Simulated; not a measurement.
## A computed series for HfC: response to strain

The reference is HfC in the rock salt structure (space group Fm-3m, No. 225; a = 4.651 Å; relaxed with 0.1 eV smearing). Axes: x, y, z lie along the cube axes.

Strains are applied to the cell and any free atomic positions relax; under biaxial strain the out-of-plane vector relaxes too.

Calculations: PBE (PAW, no spin-orbit coupling).

| biaxial strain, plane normal [111], relaxed out of plane (%) | out-of-plane strain (%) |
|---|---|
| 0 | 0.00 |
| 0.42 | -0.22 |
| 1.25 | -0.64 |
| 1.67 | ? |
| 2.08 | -1.07 |
| 2.5 | -1.29 |

Problem. Fit ε⊥ = −νε + γε² (strains in %) to the rows shown and predict the withheld row.

Solution. Least squares on the printed values gives ν = 0.51 (the biaxial Poisson response) and γ = -0.002 (largest residual 0.00 %); this predicts -0.86 %, and the run gives -0.86 %, in agreement.

Whether these cells are dynamically stable was not tested. All final runs are without spin polarisation.
